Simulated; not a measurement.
**Rh, response to strain**

Start from Rh in the fcc (Cu type) structure (space group Fm-3m, No. 225; a = 3.8322 Å; relaxed with 0.1 eV smearing). Axes: x, y, z lie along the cube axes.

Strains are applied to the cell and any free atomic positions relax; under stress the whole cell relaxes.

All numbers come from PBE (plane waves to 420 eV, PAW, no spin-orbit coupling), earlier PAW set.

Notes on the quantities. energy relative to the base: free energy F.

```json
[
 {"change": "base", "shortest interatomic distance": "2.710 Å", "energy relative to the base": "0 meV/atom"},
 {"change": "isotropic strain −2.08 %", "shortest interatomic distance": "2.653 Å", "energy relative to the base": "?"},
 {"change": "uniaxial strain ε_zz = +2.20 %", "shortest interatomic distance": "2.710 Å", "energy relative to the base": "?"},
 {"change": "uniaxial stress, 0.5 GPa compression along z", "shortest interatomic distance": "2.708 Å", "energy relative to the base": "0.0 meV/atom"}
]
```

### Question
Complete the table.

### Answer

- isotropic strain −2.08 %, energy relative to the base: +48 meV/atom
- uniaxial strain ε_zz = +2.20 %, energy relative to the base: +8.2 meV/atom

Beyond what the load breaks, stability against distortions was not tested. All final runs are without spin polarisation. Rh lies near a magnetic instability that expansion can trigger; it was not tested.

The program is a first-principles code.
